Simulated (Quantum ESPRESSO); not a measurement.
**Quantum ESPRESSO run on MgAu3 (I4/mmm, 4 atoms in the cell): self-consistent single point**

Computed with LDA (PZ), GBRV 1.5 ultrasoft (LDA) pseudopotentials (plane waves; Quantum ESPRESSO).

This input was run:

```fortran
&control
    calculation = 'scf'
    outdir = './out'
    pseudo_dir = './'
    tprnfor = .true.
    tstress = .true.
/
&system
    ibrav = 0
    nat = 4
    ntyp = 2
    ecutwfc = 40
    ecutrho = 320
    occupations = 'smearing'
    smearing = 'mp'
    degauss = 0.0099958
/
&electrons
    conv_thr = 1e-10
    mixing_beta = 0.3
/
ATOMIC_SPECIES
Mg    24.3050  mg_lda_v1.4.uspp.F.UPF
Au   196.9666  au_lda_v1.uspp.F.UPF
CELL_PARAMETERS angstrom
  -2.0657370000     2.0657370000     4.2104320000
   2.0657370000    -2.0657370000     4.2104320000
   2.0657370000     2.0657370000    -4.2104320000
ATOMIC_POSITIONS bohr
Mg    0.0000000000    0.0000000000    0.0000000000
Au    0.0000000000    0.0000000000    7.9565633464
Au    0.0000000000    3.9036771755    3.9782816732
Au    3.9036771755    0.0000000000    3.9782816732
K_POINTS automatic
9 9 9  0 0 0
```

Output, abridged:

```
     Message from routine setup:
     using ibrav=0 with symmetry is DISCOURAGED, use correct ibrav instead
     G-vector sticks info
     --------------------
     sticks:   dense  smooth     PW     G-vecs:    dense   smooth      PW
     Sum        2243    1119    345                46957    16585    2921

     bravais-lattice index     =            0
     lattice parameter (alat)  =       9.6842  a.u.
     unit-cell volume          =     484.9906 (a.u.)^3
     number of atoms/cell      =            4
     number of atomic types    =            2
     number of electrons       =        43.00
     number of Kohn-Sham states=           26
     kinetic-energy cutoff     =      40.0000  Ry
     charge density cutoff     =     320.0000  Ry
     scf convergence threshold =      1.0E-10
     mixing beta               =       0.3000
     number of iterations used =            8  plain     mixing
     Exchange-correlation= SLA  PZ   NOGX NOGC
                           (   1   1   0   0   0   0   0)

     crystal axes: (cart. coord. in units of alat)
               a(1) = (  -0.403096   0.403096   0.821600 )
               a(2) = (   0.403096  -0.403096   0.821600 )
               a(3) = (   0.403096   0.403096  -0.821600 )

     reciprocal axes: (cart. coord. in units 2 pi/alat)
               b(1) = (  0.000000  1.240398  0.608569 )
               b(2) = (  1.240398  0.000000  0.608569 )
               b(3) = (  1.240398  1.240398  0.000000 )

     ./mg_lda_v1.4.uspp.F.UPF
     Pseudo is Ultrasoft, Zval = 10.0
     Using radial grid of  821 points,  7 beta functions with:
     Q(r) pseudized with  8 coefficients,  rinner =    1.200   1.200   1.200
                                                       1.200   1.200

     ./au_lda_v1.uspp.F.UPF
     Pseudo is Ultrasoft + core correction, Zval = 11.0
     Using radial grid of  985 points,  7 beta functions with:
     Q(r) pseudized with  6 coefficients,  rinner =    1.900   1.900   1.900
                                                       1.900   1.900   1.900
                                                       1.900

     atomic species   valence    mass     pseudopotential
     Mg               10.00    24.30500     Mg( 1.00)
     Au               11.00   196.96660     Au( 1.00)

     16 Sym. Ops., with inversion, found

   Cartesian axes

     site n.     atom                  positions (alat units)
         1        Mg     tau(   1) = (   0.0000000   0.0000000   0.0000000  )
         2        Au     tau(   2) = (   0.0000000   0.0000000   0.8216001  )
         3        Au     tau(   3) = (   0.0000000   0.4030963   0.4108000  )
         4        Au     tau(   4) = (   0.4030963   0.0000000   0.4108000  )

     number of k points=    75  Methfessel-Paxton smearing, width (Ry)=  0.0100
                       cart. coord. in units 2pi/alat
        k(    1) = (   0.0000000   0.0000000   0.0000000), wk =   0.0027435
        k(    2) = (   0.1378220   0.1378220   0.0000000), wk =   0.0109739
        k(    3) = (   0.2756441   0.2756441   0.0000000), wk =   0.0109739
   [... 72 lines left out ...]

     Dense  grid:    46957 G-vectors     FFT dimensions: (  60,  60,  60)

     Smooth grid:    16585 G-vectors     FFT dimensions: (  40,  40,  40)

     Initial potential from superposition of free atoms

     starting charge      42.6995, renormalised to      43.0000

     Self-consistent Calculation

     iteration #  1     ecut=    40.00 Ry     beta= 0.30
     Davidson diagonalization with overlap
     ethr =  1.00E-02,  avg # of iterations =  2.9

     total energy              =    -469.85565695 Ry
     estimated scf accuracy    <       0.48713961 Ry

     iteration #  2     ecut=    40.00 Ry     beta= 0.30
     Davidson diagonalization with overlap
     ethr =  1.13E-03,  avg # of iterations =  2.0

     total energy              =    -469.91843938 Ry
     estimated scf accuracy    <       0.03118437 Ry

     iteration #  3     ecut=    40.00 Ry     beta= 0.30
     Davidson diagonalization with overlap
     ethr =  7.25E-05,  avg # of iterations =  4.3

     total energy              =    -469.92301672 Ry
     estimated scf accuracy    <       0.00631247 Ry

   [... 8 blocks of this kind left out ...]

     iteration # 12     ecut=    40.00 Ry     beta= 0.30
     Davidson diagonalization with overlap
     ethr =  3.21E-11,  avg # of iterations =  2.0

     total energy              =    -469.92263247 Ry
     estimated scf accuracy    <          5.5E-10 Ry

     iteration # 13     ecut=    40.00 Ry     beta= 0.30
     Davidson diagonalization with overlap
     ethr =  1.28E-12,  avg # of iterations =  3.7

     End of self-consistent calculation

          k = 0.0000 0.0000 0.0000 (  2073 PWs)   bands (ev):

   -62.6910 -30.1255 -30.1255 -30.1206   3.2888   6.2287   6.4626   6.6181
     7.3446   7.3446   7.6486   7.6486   7.6913   8.6089   9.0044   9.0957
     9.5483   9.5483   9.7770  10.6329  12.9497  15.6401  16.7876  16.9239
    16.9239  17.7717

          k = 0.1378 0.1378 0.0000 (  2065 PWs)   bands (ev):

   -62.6910 -30.1257 -30.1256 -30.1206   3.5480   6.3587   6.5841   6.7704
     7.1614   7.4671   7.5401   7.6524   7.7723   8.6524   8.9648   9.1128
     9.1576   9.4150   9.6331  10.3888  13.5326  15.0863  15.4201  16.1318
    16.1536  17.1833

   [... 73 blocks of this kind left out ...]

     the Fermi energy is    12.4555 ev

!    total energy              =    -469.92263247 Ry
     estimated scf accuracy    <          9.2E-11 Ry
     smearing contrib. (-TS)   =      -0.00009974 Ry
     internal energy E=F+TS    =    -469.92253273 Ry

     The total energy is F=E-TS. E is the sum of the following terms:
     one-electron contribution =     -70.36170262 Ry
     hartree contribution      =      73.03698667 Ry
     xc contribution           =    -202.63256156 Ry
     ewald contribution        =    -269.96525523 Ry

     convergence has been achieved in  13 iterations

     Forces acting on atoms (cartesian axes, Ry/au):

     atom    1 type  1   force =     0.00000000    0.00000000    0.00000000
   [... zero for the other atoms too ...]

     Total force =     0.000000     Total SCF correction =     0.000000

          total   stress  (Ry/bohr**3)                   (kbar)     P=     -107.82
  -0.00073120   0.00000000   0.00000000         -107.56        0.00        0.00
   0.00000000  -0.00073120   0.00000000            0.00     -107.56        0.00
   0.00000000   0.00000000  -0.00073643            0.00        0.00     -108.33

   JOB DONE.
```

The run converged in 13 iterations.

The starting cell comes from a database of computed structures (which also holds hypothetical and non-ambient phases and stackings), without a prior relaxation at this level. Its lattice was rescaled by a random factor within 2.5 % of one. With a pressure of about -11 GPa the cell is away from its equilibrium volume at this level.

Cost on one core of a shared machine: roughly 90 s.
